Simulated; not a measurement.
Cost and result by functional for the surface energy of the (101) surface of rutile TiO2 in its 1x1 cell (cut with top plane 2 O, bottom plane 2 O), outermost plane spacing 0.76 Å in the ideal cut, in the program (plane waves, PAW). Single points on the PBE structure, on one kind of machine; costs are rough ratios of the slab run's core time (references not counted) to the cheapest single point. r2SCAN's cost holds its higher cutoff (500 against 420 eV). Differences are taken against HSE06 for comparison alone: no measured value is at hand, so the table doesn't rank accuracy. HSE06 ran on a coarser k-mesh, which lowers its cost and carries part of its shift.

Slab: 30 atoms, O20Ti10, 11.5 Å thick at the start; k 6x5x1, smearing 0.025 eV, dipole-corrected; all atoms relaxed; start symmetry kept, larger cells not searched; no spin, no spin-orbit, no U. These notes are the PBE run's.

```tsv
functional	relative cost	surface energy (J/m²)	less HSE06 (J/m²)
LDA	1	1.37	0.21
RPBE	1	0.76	-0.40
PBEsol	1	1.16	0.00
r2SCAN	2	1.27	0.11
HSE06	10	1.16	0.00
PBE (the relaxed run's value)	–	0.98	-0.18
```

The values span 0.62 J/m², while the single points' costs differ by a factor of roughly 10. Differences are of unrounded values.

The program is a code for electronic structure.
